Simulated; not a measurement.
A 33-atom cell of S interstitial in fcc Ir, charge 0, off equilibrium (a step of a relaxation). These are PBE, PAW (plane waves to 420 eV) values and carry that method's errors. 6×6×6 shifted k-points, no spin polarisation. The relaxation began from host sites. No random moves were made, so the site's symmetry is held. Other starts of this defect can end lower.

```
33
Lattice="7.742 0.000 0.000 0.000 7.742 0.000 0.000 0.000 7.742" Properties=species:S:1:pos:R:3 pbc="T T T"
Ir     0.000     0.000     0.000
Ir     0.000     1.935     1.935
Ir     1.935     0.000     1.935
Ir     1.935     1.935     0.000
Ir     0.000     0.000     3.871
Ir     0.000     1.935     5.806
Ir     1.935     0.000     5.806
Ir     1.935     1.935     3.871
Ir     0.000     3.871     0.000
Ir     0.000     5.806     1.935
Ir     1.935     3.871     1.935
Ir     1.935     5.806     0.000
Ir     0.000     3.871     3.871
Ir     0.000     5.806     5.806
Ir     1.935     3.871     5.806
Ir     1.935     5.806     3.871
Ir     3.871     0.000     0.000
Ir     3.871     1.935     1.935
Ir     5.806     0.000     1.935
Ir     5.806     1.935     0.000
Ir     3.871     0.000     3.871
Ir     3.871     1.935     5.806
Ir     5.806     0.000     5.806
Ir     5.806     1.935     3.871
Ir     3.871     3.871     0.000
Ir     3.871     5.806     1.935
Ir     5.806     3.871     1.935
Ir     5.806     5.806     0.000
Ir     3.871     3.871     3.871
Ir     3.871     5.806     5.806
Ir     5.806     3.871     5.806
Ir     5.806     5.806     3.871
S      1.935     1.935     1.935
```

Problem. Which atoms (counted from 1) feel the largest forces, and how much energy is released by the end of this relaxation?

Solution. 
| atom | Fx | Fy | Fz | size (eV/Å) |
|---|---|---|---|---|
| Ir2 | -11.10 | 0.00 | 0.00 | 11.10 |
| Ir3 | 0.00 | -11.10 | 0.00 | 11.10 |
| Ir4 | 0.00 | 0.00 | -11.10 | 11.10 |
| Ir8 | 0.00 | 0.00 | 11.10 | 11.10 |
| Ir11 | 0.00 | 11.10 | 0.00 | 11.10 |
| Ir18 | 11.10 | 0.00 | 0.00 | 11.10 |
Relaxation lowers the energy by 6.84 eV.
